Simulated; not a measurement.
**Solutes at Σ27 (115) [1-10] symmetric tilt in Al (fcc)**

Computed with PBE (plane waves to 420 eV, PAW).

One solute atom a bicrystal cell (high coverage: the cell is 2.86 Å long along the tilt axis, so the solutes form unbroken rows), four sites within some 4 Å of a boundary against the site farthest from both (only 4 Å or so, so not true bulk); the lowest of the four is given, negative where the solute is drawn in.

Scalar-relativistic, no spin-orbit coupling.

```tsv
solute	segregation energy (eV)
one Al atom replaced by Mg	-0.19
one Al atom replaced by Si	0.026
one Al atom replaced by Na	-0.38
one Al atom replaced by Li	-0.17
one Al atom replaced by Sc	-0.038
one Al atom replaced by Ga	…
one Al atom replaced by Cu	…
one Al atom replaced by Zn	0.032
```

Task: Fill in the missing entries.

Result: 
- one Al atom replaced by Ga, segregation energy (eV): -0.11
- one Al atom replaced by Cu, segregation energy (eV): 0.065
